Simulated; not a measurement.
The parent structure is InP in the zinc blende structure (space group F-43m, No. 216).

```yaml
crystal:
  lattice:
    - [0.00000, 2.97977, 2.97977]
    - [2.97977, 0.00000, 2.97977]
    - [2.97977, 2.97977, 0.00000]
  atoms:
    - { symbol: P, position: [0.75000, 0.75000, 0.75000] }
    - { symbol: In, position: [0.00000, 0.00000, 0.00000] }
```

Cartesian axes are those of the cell as printed.

The values are results of PBE/PAW, scalar-relativistic without spin-orbit coupling, not measurements.

One change was made to it. Results:

The largest internal atomic displacement comes out as 0.013 Å; the space group changes from F-43m (No. 216) to Imm2 (No. 44); the stress (xx, yy, zz, yz, xz, xy; compression positive) amounts to (0.02, -0.01, 0.02, 0.00, -1.18, 0.00) GPa; the band gap shrinks by 0.09 eV to 0.35 eV.

Question: Which of these changes matches the shifts?
A. biaxial strain −2.22 %, plane normal [001]
B. tensor shear ε_xz = +1.42 %
C. uniaxial strain ε_yy = +4.13 %
D. strain tensor (xx, yy, zz, yz, xz, xy) = (+1.98, −1.28, −1.30, +1.11, +0.64, +0.30) %

Answer: B, tensor shear ε_xz = +1.42 %. For comparison, the band gap in the other runs: biaxial strain −2.22 %, plane normal [001] (cell relaxed along the normal) gives 0.48 eV; strain tensor (xx, yy, zz, yz, xz, xy) = (+1.98, −1.28, −1.30, +1.11, +0.64, +0.30) % gives 0.34 eV; uniaxial strain ε_yy = +4.13 % (other cell strains held at zero) gives 0.15 eV.

Whether a small gap is open or closed can change with the level of theory.
